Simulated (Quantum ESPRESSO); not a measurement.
# One base run on PdF2 (P4_2/mnm, 6 atoms in the cell) and variants with one or more settings moved

```xyz
6
Lattice="4.9310 0.0000 0.0000 0.0000 4.9310 0.0000 0.0000 0.0000 3.3670" Properties=species:S:1:pos:R:3 pbc="T T T"
Pd     0.0000     0.0000     0.0000
Pd     2.4655     2.4655     1.6835
F      1.4892     1.4892     0.0000
F      0.9763     3.9547     1.6835
F      3.4418     3.4418     0.0000
F      3.9547     0.9763     1.6835
```

Base run A: PBEsol, GBRV 1.5 ultrasoft (PBESOL) pseudopotentials run with Quantum ESPRESSO 7.5, self-consistent single point.

Its settings: ecutwfc = 40 Ry; ecutrho = 320 Ry; occupations = smearing; smearing = methfessel-paxton; degauss = 0.0073499 Ry; potentials = {Pd: pd_pbesol_v1.4.uspp.F.UPF, F: f_pbesol_v1.4.uspp.F.UPF}; K_POINTS = automatic 4 4 5 0 0 0; conv_thr = 1e-10 Ry; mixing_beta = 0.3.

The starting cell comes from a database of published, mostly measured structures (it also holds non-ambient and calculated ones), without a prior relaxation at this level. Spin polarisation is off, although real PdF2 is an antiferromagnet with moments on Pd, so all runs describe a non-magnetic state and not the ground state. Without a gap this mesh is coarse (it stands for a supercell whose shortest vector is 17 Å). The largest force isn't converged with it: shifting the mesh (run G) changes that force by more than runs H and K do.

ΔF is the free energy per atom less that of run A. A dash stands where there is no value to compare (another energy zero or no entropy term, no result, no spin, no clean gap, or a mesh too coarse for one). Absolute energies have different zeros for different potentials, functionals, Hubbard and dispersion terms and are not compared across them.

Runs D sample the zone with one or two k-points, far too few for so small a cell.

Run A gave: pressure (GPa) -0.83; largest force (eV/Å) 0.031; k-points 18; valence electrons 60.

Runs:
- B: nosym: default → true
- C: conv_thr: 1e-10 Ry → 7.3e-14 Ry
- D: K_POINTS: automatic 4 4 5 0 0 0 → automatic 1 1 1 0 0 0
- E: 2 x 2 x 1 supercell, mesh divided to match; K_POINTS: automatic 4 4 5 0 0 0 → automatic 2 2 5 0 0 0
- F: smearing: methfessel-paxton → gaussian
- G: K_POINTS: automatic 4 4 5 0 0 0 → automatic 4 4 5 0 0 1
- H: pseudopotentials: {Pd: pd_pbesol_v1.4.uspp.F.UPF, F: f_pbesol_v1.4.uspp.F.UPF} → {Pd: pd_pbe_v1.4.uspp.F.UPF, F: f_pbe_v1.4.uspp.F.UPF}; input_dft: default → vdw-df-cx [vdW-DF-cx]
- I: mixing_beta: 0.3 → 0.5
- J: mixing_beta: 0.3 → 0.5; mixing_mode: default → plain
- K: ecutwfc: 40 Ry → 75 Ry; ecutrho: 320 Ry → default; pseudopotentials: {Pd: pd_pbesol_v1.4.uspp.F.UPF, F: f_pbesol_v1.4.uspp.F.UPF} → {Pd: Pd_ONCV_PBE-1.0.oncvpsp.upf, F: F.oncvpsp.upf}; input_dft: default → pbesol

Q: How does run K change the pressure against A?

A: The pressure goes from -0.83 to -1.67 GPa.

Q: How does run H change the pressure against A?

A: The pressure goes from -0.83 to 0.73 GPa.

```tsv
run	ΔF (meV/atom)	pressure (GPa)	largest force (eV/Å)	k-points	valence electrons
A	0.00	-0.83	0.031	18	60
B	0.00	-0.83	0.031	42	60
C	0.00	-0.83	0.031	18	60
D	149.2	-0.45	0.669	1	60
E	0.00	-0.83	0.031	9	240
F	-2.3	-0.83	0.028	18	60
G	0.11	-0.79	0.106	18	60
H	–	0.73	0.004	18	60
I	0.00	-0.83	0.031	18	60
J	0.00	-0.83	0.031	18	60
K	–	-1.67	0.036	18	64
```
